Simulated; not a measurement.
Step 3 of the relaxation of Cu vacancy + N interstitial in fcc Cu, charge 0: positions (Å) and forces (eV/Å). Level of theory: PBE, PAW (plane waves to 420 eV). 6×6×6 shifted k-points, no spin polarisation. The relaxation began from host sites. No random moves were made, so the site's symmetry is held. Other starts of this defect can end lower.

```
32
Lattice="7.2600 0.0000 0.0000 0.0000 7.2600 0.0000 0.0000 0.0000 7.2600" Properties=species:S:1:pos:R:3:forces:R:3 pbc="T T T"
Cu    -0.0271     1.8189     1.8189    0.0153   -0.0047   -0.0047
Cu     1.8013     0.0000     1.8864   -0.0591    0.0000   -0.0250
Cu     1.8013     1.8864     0.0000   -0.0591   -0.0250    0.0000
Cu    -0.0299     0.0000     3.6300   -0.0034    0.0000    0.0000
Cu    -0.0271     1.8189     5.4411    0.0153   -0.0047    0.0047
Cu     1.8013     0.0000     5.3736   -0.0591    0.0000    0.0250
Cu     1.8121     1.8209     3.6300   -0.0033    0.0186    0.0000
Cu    -0.0299     3.6300     0.0000   -0.0034    0.0000    0.0000
Cu    -0.0271     5.4411     1.8189    0.0153    0.0047   -0.0047
Cu     1.8121     3.6300     1.8209   -0.0033    0.0000    0.0186
Cu     1.8013     5.3736     0.0000   -0.0591    0.0250    0.0000
Cu     0.0055     3.6300     3.6300   -0.0191    0.0000    0.0000
Cu    -0.0271     5.4411     5.4411    0.0153    0.0047    0.0047
Cu     1.8121     3.6300     5.4391   -0.0033    0.0000   -0.0186
Cu     1.8121     5.4391     3.6300   -0.0033   -0.0186    0.0000
Cu     3.6460     0.0000     0.0000   -0.1846    0.0000    0.0000
Cu     3.6542     1.8258     1.8258   -0.0039   -0.0001   -0.0001
Cu     5.4505     0.0000     1.7918    0.0020    0.0000    0.0058
Cu     5.4505     1.7918     0.0000    0.0020    0.0058    0.0000
Cu     3.6277     0.0000     3.6300    0.0324    0.0000    0.0000
Cu     3.6542     1.8258     5.4342   -0.0039   -0.0001    0.0001
Cu     5.4505     0.0000     5.4682    0.0020    0.0000   -0.0058
Cu     5.4493     1.8061     3.6300   -0.0038    0.0118    0.0000
Cu     3.6277     3.6300     0.0000    0.0324    0.0000    0.0000
Cu     3.6542     5.4342     1.8258   -0.0039    0.0001   -0.0001
Cu     5.4493     3.6300     1.8061   -0.0038    0.0000    0.0118
Cu     5.4505     5.4682     0.0000    0.0020   -0.0058    0.0000
Cu     3.6318     3.6300     3.6300    0.0123    0.0000    0.0000
Cu     3.6542     5.4342     5.4342   -0.0039    0.0001    0.0001
Cu     5.4493     3.6300     5.4539   -0.0038    0.0000   -0.0118
Cu     5.4493     5.4539     3.6300   -0.0038   -0.0118    0.0000
N      1.4414     0.0000     0.0000    0.3447    0.0000    0.0000
```

The cell's energy here lies 0.055 eV above the relaxed end, reached after 6 steps.
